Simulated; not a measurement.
Band offset of SrO/LiCl (001) on LiCl by the potential line-up, from a (001) superlattice of 6 layers of SrO and 6 of LiCl (both in the rock salt type), in-plane lattice that of LiCl; the cell holds Sr6O6Li6Cl6. Offsets are the edge of LiCl less that of SrO.

Methods: PBE (plane waves to 420 eV, PAW); r2SCAN (plane waves to 500 eV, PAW); HSE06 (plane waves to 420 eV, PAW). Geometries and values that name no level are of the first. No spin–orbit coupling; PBE gaps are too small against experiment. Its k-point mesh 7×7×1, Fermi–Dirac width 0.01 eV. HSE06 ran on meshes of its own (6×6×4); its edges and gaps are taken over the mesh and over extra points off it, mostly where PBE has its edges.

| quantity (eV) | SrO | LiCl |
|---|---|---|
| valence edge over the bulk's mean potential (HSE06) | 4.482 | -1.388 |
| conduction edge over the same (HSE06) | 9.251 | 6.263 |

In the superlattice the mean electrostatic potential energy in LiCl lies +5.857 eV against that in SrO (PBE).

Q: Work out the offsets.

A: Valence: -1.388 − (4.482) + (+5.857) = -0.01 eV. Conduction: 6.263 − (9.251) + (+5.857) = +2.87 eV.
